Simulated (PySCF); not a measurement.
PySCF 2.14.0, TPSSH/def2-svpd, df: Si(Cl)(Vi)(OH)(NH2) (C=C[Si](N)(O)Cl), 12 atoms. The geometry is a generated start, not checked to be a minimum at this level.

```
Item                          Result
-------------------  ---------------
task                          energy
method                         tpssh
basis                      def2-svpd
two-electron scheme  density fitting
mol.max_memory               3000 MB
mf.max_cycle                     100
mf.init_guess        minao (default)
mf.DIIS              CDIIS (default)
mf.diis_space            8 (default)
mf.conv_tol          1e-09 (default)
mf.grids.level           3 (default)
basis functions                  182
grid points                   153128
```

```xyz
12

C      1.3664    -0.9427    -1.2324
C      1.0334    -0.6824     0.0218
Si    -0.6015     0.0914     0.5444
N     -0.3507     1.7536     0.8982
O     -1.7483    -0.0859    -0.6019
Cl    -1.2442    -0.7737     2.2640
H      0.6970    -0.7240    -2.0493
H      2.3131    -1.3813    -1.5073
H      1.7440    -0.9196     0.8031
H     -0.9838     2.2243     1.5235
H     -0.0813     2.3692     0.1476
H     -2.1442    -0.9289    -0.8119
```

One run each on 2 threads, 1 BLAS thread. Values of level_shift (Hartree) tried: 0 (default), 0.1, 0.3, 1.

Problem. Predict the course of the Fock builds along this series.

Solution. Fewest Fock builds, within one of each other: 0 (default) with 13, 0.1 with 13. The count rises to 33 at 1. All converge to one solution.

| level_shift (Hartree) | Fock builds | end |
|---|---|---|
| 0 (default) | 13 | same solution |
| 0.1 | 13 | same solution |
| 0.3 | 15 | same solution |
| 1 | 33 | same solution |
